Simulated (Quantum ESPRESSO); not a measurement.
A working Quantum ESPRESSO input for a sheet of HfS2 (3 atoms in the cell) (DFT, PBE, plane waves, PseudoDojo standard norm-conserving (PBE) pseudopotentials):

```fortran
&control
    calculation = 'scf',
    prefix = 'HfS2',
    outdir = './work',
    pseudo_dir = './',
    tprnfor = .true.,
    tstress = .true.,
/
&system
    ibrav = 4,
    celldm(1) = 6.8283908439,
    celldm(3) = 4.687491254328,
    nat = 3,
    ntyp = 2,
    ecutwfc = 60,
    occupations = 'smearing',
    smearing = 'mp',
    degauss = 0.0099958,
/
&electrons
    conv_thr = 1.0d-10,
    mixing_beta = 0.3,
/
ATOMIC_SPECIES
Hf   178.4900  Hf.upf
S     32.0600  S.upf
ATOMIC_POSITIONS crystal
Hf    0.0000000000    0.0000000000    0.5000000000
S     0.3333333333    0.6666666667    0.5867260000
S     0.6666666667    0.3333333333    0.4132740000
K_POINTS automatic
11 11 1  0 0 0
```

The run converged in 14 iterations: free energy E − TS -2138.6607 eV; top of the valence band (on the code's own zero) -1.60 eV; gap on the k-point mesh 1.20 eV; pressure averaged over the cell with its vacuum 0.25 GPa; largest force (vector length) 0.084 eV/Å. Each of these slips is then made, one at a time:

(1)
```diff
-    nat = 3,
+    nat = 2,
```

(2)
```diff
-    ecutwfc = 60,
```

(3)
```diff
+    nbnd = 11,
```

Question: Predict the outcome of each change.

Answer: 
(1) An atom count that does not match the list of atoms. The run converged in 16 iterations without an error; against the sound input the largest force goes from 0.084 to 1.180 eV/Å and no clean gap remains on the mesh (levels overlap or are partly filled), against 1.20 eV before. The full log also holds: “Warning: card S     0.6666666667    0.3333333333    0.4132740000 ignored” and “WARNING: integrated charge=    18.00108974, expected=    18.00000000”.

(2) No plane-wave cutoff. The program stopped before any SCF iteration.
```
Error in routine set_cutoff (1):
ecutwfc not set
```

(3) Too few bands. The program stopped before any SCF iteration.
```
Error in routine setup (1):
too few bands
```

The starting cell was generated: these elements placed on a structure prototype, without a prior relaxation; it need not be a known phase or ordering of this composition. Spin-orbit coupling is off.

Left out of this page: 3 runs of the series outside the window shown, repeating another row's setting, or not comparable.
